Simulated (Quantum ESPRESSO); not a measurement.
A zone-centre phonon calculation of SiO₂ (I-42d, 6 atoms in the cell) with Quantum ESPRESSO.

Method of the run: LDA (PZ), GBRV 1.5 ultrasoft (LDA) pseudopotentials (plane waves; Quantum ESPRESSO).

```xyz
6
Lattice="-2.4699 2.4699 3.6447 2.4699 -2.4699 3.6447 2.4699 2.4699 -3.6447" Properties=species:S:1:pos:R:3 pbc="T T T"
Si     0.0000     0.0000     0.0000
Si     0.0000     2.4699     1.8224
O      0.4781     1.2349     0.9112
O     -1.2349     1.9917     2.7335
O     -0.4781     3.7048     0.9112
O      1.2349     2.9480     2.7335
```

Reference input (self-consistent single point, DFT, LDA (PZ), plane waves, GBRV 1.5 ultrasoft (LDA) pseudopotentials): ecutwfc = 40 Ry; ecutrho = 200 Ry; occupations = fixed; potentials = {Si: si_lda_v1.uspp.F.UPF, O: o_lda_v1.2.uspp.F.UPF}; K_POINTS = automatic 3 3 3 0 0 0; nbnd = 22; conv_thr = 1e-08 Ry; mixing_beta = 0.7. This run's input differs from it in these lines:

```diff
@@ -11,4 +11,4 @@
     ntyp = 2
-    ecutwfc = 40
-    ecutrho = 200
+    ecutwfc = 20
+    ecutrho = 100
     occupations = 'fixed'
```

Step 2 (ph.x):

```fortran
phonons at the zone centre
&inputph
    outdir = './tmp/'
    tr2_ph = 1.0d-14
    fildyn = 'dyn.G'
    epsil = .true.
/
0.0 0.0 0.0
```

Step 3 (dynmat.x):

```fortran
&input
    fildyn = 'dyn.G'
    asr = 'simple'
/
```

The program printed (abridged):

Output of step 1:

```
     Self-consistent Calculation

     iteration #  1     ecut=    20.00 Ry     beta= 0.70

     total energy              =    -147.85280515 Ry
     estimated scf accuracy    <       0.94725886 Ry

     iteration #  2     ecut=    20.00 Ry     beta= 0.70

     total energy              =    -148.08027111 Ry
     estimated scf accuracy    <       0.46679092 Ry

     iteration #  3     ecut=    20.00 Ry     beta= 0.70

     total energy              =    -148.17399257 Ry
     estimated scf accuracy    <       0.00609249 Ry

   [... 4 blocks of this kind left out ...]

     iteration #  8     ecut=    20.00 Ry     beta= 0.70

     total energy              =    -148.17470012 Ry
     estimated scf accuracy    <       0.00000001 Ry

     iteration #  9     ecut=    20.00 Ry     beta= 0.70
     End of self-consistent calculation

     highest occupied, lowest unoccupied level (ev):     0.5328    6.0998

!    total energy              =    -148.17470013 Ry
     estimated scf accuracy    <          2.8E-09 Ry

     convergence has been achieved in   9 iterations

     Forces acting on atoms (cartesian axes, Ry/au):

     atom    1 type  1   force =     0.00000000    0.00000000    0.00000000
     atom    2 type  1   force =    -0.00000000   -0.00000000    0.00000000
     atom    3 type  2   force =     0.00319187    0.00000000   -0.00000000
     atom    4 type  2   force =     0.00000000   -0.00319187    0.00000000
     atom    5 type  2   force =    -0.00319187   -0.00000000   -0.00000000
     atom    6 type  2   force =    -0.00000000    0.00319187    0.00000000

     Total force =     0.006384     Total SCF correction =     0.000068

          total   stress  (Ry/bohr**3)                   (kbar)     P=     -813.15
  -0.00553499   0.00000000   0.00000000         -814.22        0.00        0.00
   0.00000000  -0.00553499   0.00000000            0.00     -814.22        0.00
   0.00000000   0.00000000  -0.00551301            0.00        0.00     -810.99

   JOB DONE.
```

Output of step 2:

```
     Reading xml data from directory:

     ./tmp/pwscf.save/

     G-vector sticks info
     --------------------
     sticks:   dense  smooth     PW     G-vecs:    dense   smooth      PW
     Sum         721     577    181                10121     7287    1267

     Reading collected, re-writing distributed wavefunctions in ./tmp/

     Number and degeneracy of irreps per q-point
       N         xq(1)         xq(2)         xq(3)   N irreps
       1   0.000000000   0.000000000   0.000000000      13
        1   1   1   1   1   1   1   1   2   2   2   2   2

     Calculation of q =    0.0000000   0.0000000   0.0000000

     phonons at the zone centre

     bravais-lattice index     =            0
     lattice parameter (alat)  =       9.5397  a.u.
   [... lines left out ...]
     Representation     5      1 modes -  To be done

     Representation     6      1 modes -  To be done

     Representation     7      1 modes -  To be done

     Representation     8      1 modes -  To be done

     Representation     9      2 modes -  To be done

     Representation    10      2 modes -  To be done

     Representation    11      2 modes -  To be done

     Representation    12      2 modes -  To be done

     Representation    13      2 modes -  To be done

     Alpha used in Ewald sum =   0.9000
     Electric Fields Calculation

      iter #   1   av.it.:   5.3
      thresh= 1.000E-02 alpha_mix =  0.700 |ddv_scf|^2 =  1.084E-07

      iter #   2   av.it.:  10.2
      thresh= 3.293E-05 alpha_mix =  0.700 |ddv_scf|^2 =  3.591E-08

   [... 4 blocks of this kind left out ...]

      iter #   7   av.it.:  10.2
      thresh= 2.407E-08 alpha_mix =  0.700 |ddv_scf|^2 =  1.220E-16

     End of electric fields calculation
          Dielectric constant in cartesian axis

          (       2.234438498       0.000000000       0.000000000 )
          (       0.000000000       2.234438498       0.000000000 )
          (       0.000000000       0.000000000       2.250105570 )

          Effective charges (d Force / dE) in cartesian axis without acoustic sum rule applied (asr)

           atom    1  Si    Mean Z*:        3.34757
      Ex  (        3.32540       -0.37976        0.00000 )
      Ey  (        0.37976        3.32540        0.00000 )
      Ez  (        0.00000        0.00000        3.39191 )
           atom    2  Si    Mean Z*:        3.34757
      Ex  (        3.32540        0.37976       -0.00000 )
      Ey  (       -0.37976        3.32540       -0.00000 )
      Ez  (        0.00000        0.00000        3.39191 )
           atom    3  O     Mean Z*:       -1.27162
   [... lines left out ...]
     freq (   8-   8) =        435.3  [cm-1]   --> B_2  X_3  W_2   I+R
     freq (   9-   9) =        437.4  [cm-1]   --> B_1  X_2  W_1'  R
     freq (  10-  11) =        455.8  [cm-1]   --> E    X_5  W_3   I+R
     freq (  12-  12) =        769.8  [cm-1]   --> B_1  X_2  W_1'  R
     freq (  13-  14) =        780.5  [cm-1]   --> E    X_5  W_3   I+R
     freq (  15-  15) =       1104.0  [cm-1]   --> B_2  X_3  W_2   I+R
     freq (  16-  17) =       1113.8  [cm-1]   --> E    X_5  W_3   I+R
     freq (  18-  18) =       1178.8  [cm-1]   --> A_2  X_4  W_2'
   JOB DONE.
```

Output of step 3:

```
     diagonalizing the dynamical matrix ...

 q =      0.00000000     0.00000000     0.00000000
 **************************************************************************
     freq (    1) =      -0.002096 [THz] =      -0.069913 [cm-1]
 (  0.408042   0.000000    -0.013762   0.000000     0.000000   0.000000   )
 (  0.408038   0.000000    -0.013873   0.000000     0.000000   0.000000   )
 (  0.408216   0.000000    -0.013809   0.000000    -0.000011   0.000000   )
 (  0.407787   0.000000    -0.013823   0.000000    -0.000322   0.000000   )
 (  0.408216   0.000000    -0.013809   0.000000     0.000011   0.000000   )
 (  0.407787   0.000000    -0.013823   0.000000     0.000322   0.000000   )
     freq (    2) =      -0.002096 [THz] =      -0.069913 [cm-1]
   [... lines left out ...]
 (  0.000000   0.000000     0.000000   0.000000     0.000000   0.000000   )
 ( -0.000000   0.000000    -0.401017   0.000000    -0.298639   0.000000   )
 ( -0.401017   0.000000    -0.000000   0.000000     0.298639   0.000000   )
 (  0.000000   0.000000     0.401017   0.000000    -0.298639   0.000000   )
 (  0.401017   0.000000     0.000000   0.000000     0.298639   0.000000   )
 **************************************************************************
```

The run converged in 9 iterations. 

Summary of the result:
Free energy E − TS: -2016.0195 eV
Top of the valence band (on the code's own zero): 0.53 eV
Gap on the k-point mesh: 5.57 eV
Pressure: -81.31 GPa (an artefact of the low cutoff; the same cell gives 0.33 GPa at 40 Ry)
Largest force (vector length): 0.082 eV/Å
Zone-centre frequencies (cm⁻¹; negative means imaginary): 0, 0, 0, 118, 118, 339, 377, 435, 437, 456, 456, 770, 781, 781, 1104, 1114, 1114, 1179
ε∞ at this k-point mesh, which may be far from converged in small-gap cells (xx, yy, zz): 2.23, 2.23, 2.25
Born charges at this mesh (mean of the diagonal after the acoustic sum rule, e): Si 3.08, Si 3.08, O -1.54, O -1.54, O -1.54, O -1.54

The starting cell comes from a database of computed structures (which also holds hypothetical and non-ambient phases and stackings), without a prior relaxation at this level. Its lattice was rescaled by up to half a per cent. The frequencies listed for the zone centre hold no LO-TO term. A cutoff of 20 Ry is too low for these pseudopotentials: at 40 Ry the free energy is -2028.3854 eV and the largest force 0.041 eV/Å, so the frequencies and charges here shouldn't be taken as converged either.
